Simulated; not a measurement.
# ScCo, pressure series

Start from ScCo in the CsCl type structure (space group Pm-3m, No. 221; a = 3.072 Å; non-magnetic).

Cell and atoms are relaxed at each pressure.

Computed with plane-wave PAW DFT at the PBEsol level (unnamed code 420 eV), no SOC.

Notes on the quantities. enthalpy: H = E + PV relative to the base's energy.

```json
[
 {"case": "base", "shortest interatomic distance": "2.660 Å", "enthalpy": "–"},
 {"case": "pressure −2 GPa", "shortest interatomic distance": "2.674 Å", "enthalpy": "-0.18 eV/atom"},
 {"case": "pressure −1 GPa", "shortest interatomic distance": "2.667 Å", "enthalpy": "-0.09 eV/atom"},
 {"case": "pressure 0.3 GPa", "shortest interatomic distance": "2.658 Å", "enthalpy": "+0.03 eV/atom"},
 {"case": "pressure 0.7 GPa", "shortest interatomic distance": "2.655 Å", "enthalpy": "+0.06 eV/atom"},
 {"case": "pressure 1.5 GPa", "shortest interatomic distance": "___", "enthalpy": "+0.13 eV/atom"},
 {"case": "pressure 3 GPa", "shortest interatomic distance": "2.641 Å", "enthalpy": "+0.27 eV/atom"},
 {"case": "pressure 5 GPa", "shortest interatomic distance": "2.629 Å", "enthalpy": "+0.44 eV/atom"},
 {"case": "pressure 7.5 GPa", "shortest interatomic distance": "2.615 Å", "enthalpy": "+0.66 eV/atom"},
 {"case": "pressure 10 GPa", "shortest interatomic distance": "2.602 Å", "enthalpy": "+0.87 eV/atom"}
]
```

What belongs in the blanks?


- pressure 1.5 GPa, shortest interatomic distance: 2.650 Å

Load acts through the strain it causes; cell and atoms are relaxed under it. Stability against distortions was not tested. Competing high-pressure phases were not computed. Starting moments died away, wholly or in part, for the base; another magnetic solution may exist. The final runs are not spin-polarised.
